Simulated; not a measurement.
# A computed series for GaN: response to strain

Take GaN in the zinc blende structure (space group F-43m, No. 216) as the base.

```xyz
2
Lattice="0.0000 2.2743 2.2743 2.2743 0.0000 2.2743 2.2743 2.2743 0.0000" Properties=species:S:1:pos:R:3 pbc="T T T"
Ga     0.0000     0.0000     0.0000
N      1.1371     1.1371     1.1371
```

Cartesian axes are those of the cell as printed.

Strains are applied to the cell and any free atomic positions relax; under biaxial strain the out-of-plane vector relaxes too.

Method: PBE, no SOC.

Candidates:
(a) biaxial strain −1.67 %, plane normal [111], relaxed out of plane
(b) biaxial strain +1.67 %, plane normal [111], relaxed out of plane
(c) biaxial strain +0.83 %, plane normal [111], relaxed out of plane
(d) biaxial strain −0.83 %, plane normal [111], relaxed out of plane

Base values:

```
Property   Result
--------  -------
Band gap  1.54 eV
```

Q: Order them by band gap, lowest first.

A: (b) biaxial strain +1.67 %, plane normal [111], relaxed out of plane (1.27 eV), (c) biaxial strain +0.83 %, plane normal [111], relaxed out of plane (1.41 eV), (d) biaxial strain −0.83 %, plane normal [111], relaxed out of plane (1.60 eV), (a) biaxial strain −1.67 %, plane normal [111], relaxed out of plane (1.64 eV)

Whether these cells are dynamically stable was not tested. This is not the structure that GaN has at room temperature and ambient pressure.
